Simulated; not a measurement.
System: interstitial H in monoclinic ZrO2 strained by -1.5 % along x and y, z held (charge state +1). The step: one H atom jumps by itself; the atom moves 2.09 Å along (0.21, 0.17, 0.33) of the unit cell; the moving atom starts with neighbours O at 0.98, O at 2.11, O at 2.16 Å and ends with O at 0.99, O at 1.87 Å. DFT values are from the program (plane-wave PAW, 420 eV unless said) in a cell of 96 host sites, spin-restricted, static, with no finite-size correction. The charge state is imposed; whether it is stable for some Fermi level was not computed. Sites that were not tried may lie lower. The start lies 0.032 eV above the lowest site run (PBE). For the PBE band: the saddle point's order was not checked.

```json
[
 {"Level": "PBE, the Γ point alone, band relaxed", "Forward barrier (eV)": "0.32", "Cost of the band or of the saddle's single point": "around 30 core-minutes (rough)"},
 {"Level": "PBE, a 2×2×2 k-point mesh shifted by half a step, same geometries", "Forward barrier (eV)": "0.32", "Cost of the band or of the saddle's single point": "very roughly 3 core-minutes"}
]
```

The program is a first-principles code.
